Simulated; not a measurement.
# Unnamed-code run on a (100) slab of TiAl3 (cut from a parent of space group no. 139; 16 atoms in the cell): self-consistent single point

Method: revPBE, PAW files made with PBE (plane waves; the unnamed code).

The input file:

Unnamed-code input:
```yaml
crystal:
  lattice:
    - [3.72741900, 0.00000000, 0.00000000]
    - [0.00000000, 8.34901900, 0.00000000]
    - [0.00000000, 0.00000000, 19.73330000]
  atoms:
    - { symbol: Ti, position_ang: [0.00000000, 0.00000000, 8.91110441] }
    - { symbol: Ti, position_ang: [1.86370950, 4.17450950, 6.99999351] }
    - { symbol: Ti, position_ang: [0.00000000, 0.00000000, 12.73330649] }
    - { symbol: Ti, position_ang: [1.86370950, 4.17450950, 10.82219559] }
    - { symbol: Al, position_ang: [1.86370950, 0.00000000, 6.99999351] }
    - { symbol: Al, position_ang: [1.86370950, 2.08725475, 8.91110441] }
    - { symbol: Al, position_ang: [0.00000000, 2.08725475, 6.99999351] }
    - { symbol: Al, position_ang: [0.00000000, 4.17450950, 8.91110441] }
    - { symbol: Al, position_ang: [0.00000000, 6.26176425, 6.99999351] }
    - { symbol: Al, position_ang: [1.86370950, 6.26176425, 8.91110441] }
    - { symbol: Al, position_ang: [1.86370950, 0.00000000, 10.82219559] }
    - { symbol: Al, position_ang: [1.86370950, 2.08725475, 12.73330649] }
    - { symbol: Al, position_ang: [0.00000000, 2.08725475, 10.82219559] }
    - { symbol: Al, position_ang: [0.00000000, 4.17450950, 12.73330649] }
    - { symbol: Al, position_ang: [0.00000000, 6.26176425, 10.82219559] }
    - { symbol: Al, position_ang: [1.86370950, 6.26176425, 12.73330649] }
basis:
  ecutwfc: 420.0
kpoints:
  mp_grid: { grid: [6, 3, 1] }
hamiltonian:
  xc: revpbe
  pseudopotentials: { paw: { folder: ./paw }, kind: paw }
scf:
  occupations: { method: cold, width: 0.1 }
output:
  forces: true
  eigenvalues: true
  stress: true
```

Log, with long lists cut:

```
WARN dft: RAYON_NUM_THREADS=1 ignored (pool sized by the plan → 1); use --threads N
Pseudopotentials: kind: paw
Pseudopotential: Ti, paw, valence charge 12
Pseudopotential: Al, paw, valence charge 3
Crystal: 16 atoms, lattice volume = 614.106 Å³
Basis set: ecut = 420 eV, 12003 PW (Γ), exchange–correlation on 50×120×270 points (8 copies of the dense FFT grid, shifted against one another)
Bands: 58, of which v1, the nominal top of the filled ones, is band 42 counted from 1 (41 counted from 0)
Symmetry: 8 space group operations
Space group: Pmmn (ITA 59), of the structure as read, at distance tolerance 8.5e-5 Å
k-points: 8 of 18
PAW frozen core: Ti, regenerated for the run's functional, and the local potential with it
PAW frozen core: Al, regenerated for the run's functional, and the local potential with it
Initial density: superposition of atomic densities (neutral atoms: chi_scale 0, normalization atom)
Initial wavefunctions: pseudopotential atomic-orbital guess
Eigensolver: davidson
Functional: x = revpbe(κ = 1.245, μ = 0.2195149727645171), c = pbe(β = 0.06672455060314922)
SCF iter   1: F=—  HF=-16493.359742 eV  |F-HF|=—  |Δ(HF+E_count)|=         —  Δρ=4.02e-2  dr2=7.43e1  ethr=3.10e-3  ⟨swp⟩=11.2  Hψ=2762  notcnv=0
all-band conjugate gradients solve this SCF's bands
preconditioner: auto → LDOS
SCF iter   2: F=—  HF=-16486.534472 eV  |F-HF|=—  |Δ(HF+E_count)|=    6.83e0  S|Δr|=    0.00e0  Δρ=2.02e-2  dr2=4.66e0  ethr=3.10e-3  ⟨swp⟩=4.0  Hψ=1210  notcnv=0  defer=58
SCF iter   3: F=—  HF=-16485.892696 eV  |F-HF|=—  |Δ(HF+E_count)|=   6.42e-1  S|Δr|=    0.00e0  Δρ=6.86e-3  dr2=1.17e0  ethr=3.10e-3  ⟨swp⟩=3.9  Hψ=1008  notcnv=0  defer=49
SCF iter   4: F=—  HF=-16485.725614 eV  |F-HF|=—  |Δ(HF+E_count)|=   1.67e-1  S|Δr|=    0.00e0  Δρ=1.99e-3  dr2=8.14e-2  ethr=1.40e-3  ⟨swp⟩=2.5  Hψ=636  notcnv=0  defer=54
SCF iter   5: F=—  HF=-16485.719415 eV  |F-HF|=—  |Δ(HF+E_count)|=   6.20e-3  S|Δr|=    0.00e0  Δρ=4.48e-4  dr2=5.02e-3  ethr=9.69e-5  ⟨swp⟩=2.1  Hψ=662  notcnv=0  defer=54
SCF iter   6: F=—  HF=-16485.720227 eV  |F-HF|=—  |Δ(HF+E_count)|=   8.12e-4  S|Δr|=    0.00e0  Δρ=2.25e-4  dr2=8.22e-4  ethr=5.98e-6  ⟨swp⟩=2.9  Hψ=819  notcnv=0  defer=54
SCF iter   7: F=—  HF=-16485.720270 eV  |F-HF|=—  |Δ(HF+E_count)|=   4.34e-5  S|Δr|=    0.00e0  Δρ=7.19e-5  dr2=8.32e-5  ethr=9.78e-7  ⟨swp⟩=2.1  Hψ=567  notcnv=0  defer=54
SCF iter   8: F=—  HF=-16485.720194 eV  |F-HF|=—  |Δ(HF+E_count)|=   7.57e-5  S|Δr|=    0.00e0  Δρ=2.10e-5  dr2=9.07e-6  ethr=9.90e-8  ⟨swp⟩=2.1  Hψ=677  notcnv=0  defer=54
SCF iter   9: F=—  HF=-16485.720197 eV  |F-HF|=—  |Δ(HF+E_count)|=   3.03e-6  S|Δr|=    0.00e0  Δρ=7.27e-6  dr2=4.86e-7  ethr=1.08e-8  ⟨swp⟩=2.1  Hψ=594  notcnv=0  defer=54
SCF iter  10: F=-16485.720198 eV  HF=-16485.720198 eV  |F-HF|=2.17e-8  |Δ(HF+E_count)|=   3.43e-7  S|Δr|=    0.00e0  Δρ=2.23e-6  dr2=6.56e-8  ethr=1.19e-10  ⟨swp⟩=21.9  Hψ=3113  notcnv=0
SCF 1 converged in 10 iterations: F = -16485.720198 eV  dr2 = 6.56e-8
SCF converged after 10 iterations
Stability not checked (fill_not_monotonic)
Free energy (F): -16485.720198 eV
Harris-Foulkes:  -16485.720198 eV  (|F-HF|=2.17e-8)
Internal energy: -16485.742930 eV  (E = F + TS)
E sigma→0 (E₀):  -16485.727775 eV
Entropy (-TS):   0.022733 eV (1.421 meV/atom)
Fermi energy:    1.489513 eV
--- Per-component energies (eV) ---
  E_band       = -1280.363192
  E_kinetic    = 1396.923142
  E_local      = -30634.321154  (includes V_loc(G=0)·N_el)
  E_nonlocal   = 365.184922
  E_hartree    = 14628.064489
  E_xc         = -916.979799
  E_vxc        = -928.739754  (∫ρ·V_xc dr)
  E_paw        = -9840.645735  (= ΣΔE_a)
  E_vpaw       = -735.563686  (= ΣTr[D̂ρ^β])
  E_aug_tail   = -0.000331  (compensation charges beyond the density's cutoff)
  E_ewald      = 8516.355045
  E_core_change = -0.323511  (= ΣΔE_core)
  E_smearing   = 0.022733  (= −TS)
  E_closure    = 0.000000  (closes the sum)
  Σ components = -16485.720198   (vs F -16485.720198, Δ=0.00e0)
--- Forces (eV/Å), atoms counted from 1 ---
  atom   1  Ti     0.00000000     0.00000000     0.20140063
  atom   2  Ti     0.00000000     0.00000000    -0.42937927
  atom   3  Ti     0.00000000     0.00000000     0.42937927
  atom   4  Ti     0.00000000     0.00000000    -0.20140063
  atom   5  Al     0.00000000     0.00000000    -0.23024878
  atom   6  Al     0.00000000    -0.05842315    -0.17280241
  atom   7  Al     0.00000000     0.13842596    -0.48677378
  atom   8  Al     0.00000000     0.00000000    -0.14119012
  atom   9  Al     0.00000000    -0.13842596    -0.48677378
  atom  10  Al     0.00000000     0.05842315    -0.17280241
  atom  11  Al     0.00000000     0.00000000     0.14119012
  atom  12  Al     0.00000000    -0.13842596     0.48677378
  atom  13  Al     0.00000000     0.05842315     0.17280241
  atom  14  Al     0.00000000     0.00000000     0.23024878
  atom  15  Al     0.00000000    -0.05842315     0.17280241
  atom  16  Al     0.00000000     0.13842596     0.48677378
  max |Σ_I F_I| component: 5.55e-17 eV/Å
--- Stress (GPa, compression-positive) ---
        1.784395       0.000000       0.000000
        0.000000       1.670386       0.000000
        0.000000       0.000000       2.585179
  P = ⅓ Tr σ = 2.0133 GPa (20.133 kbar)
  The stress holds the Pulay correction. Without it, at fixed plane waves, as pw.x and ABINIT print it: P = 1.9933 GPa
--- Band table (eV; the first three rows and the last of 8) ---
  k-point 0: bands = ["-55.4361", "-55.4361", "-54.8070", "-54.8070", "-31.8432", "-31.8432", "-31.5869", "-31.5869", "-31.5637", "-31.5637", "-31.1106", "-31.1104", "-31.0767", "-31.0765", "-31.0431", "-31.0410", "-8.3351", "-6.8850", "-6.6597", [...]
  k-point 1: bands = ["-55.4361", "-55.4361", "-54.8070", "-54.8070", "-31.8432", "-31.8432", "-31.5869", "-31.5869", "-31.5637", "-31.5637", "-31.1105", "-31.1104", "-31.0767", "-31.0766", "-31.0426", "-31.0415", "-8.0996", "-7.4213", "-6.6650", [...]
  k-point 2: bands = ["-55.4357", "-55.4357", "-54.8066", "-54.8065", "-31.8425", "-31.8425", "-31.5861", "-31.5861", "-31.5714", "-31.5714", "-31.1096", "-31.1094", "-31.0858", "-31.0857", "-31.0420", "-31.0402", "-8.0349", "-6.6021", "-6.4010", [...]
  k-point 7: bands = ["-55.4345", "-55.4345", "-54.8052", "-54.8052", "-31.8403", "-31.8403", "-31.5946", "-31.5946", "-31.5836", "-31.5836", "-31.1131", "-31.1131", "-31.1065", "-31.1065", "-31.0383", "-31.0383", "-5.5954", "-5.5954", "-4.8981", [...]
```

The run converged in 10 iterations.

The starting cell comes from a database of computed structures (which also holds hypothetical and non-ambient phases and stackings), without a prior relaxation at this level. The slab is cut from that crystal, and its faces are unrelaxed. Its lattice was rescaled in the plane by a random factor within 2.5 % of one. Spin polarisation is off.

Cost on one core of a shared machine: roughly 40 s.
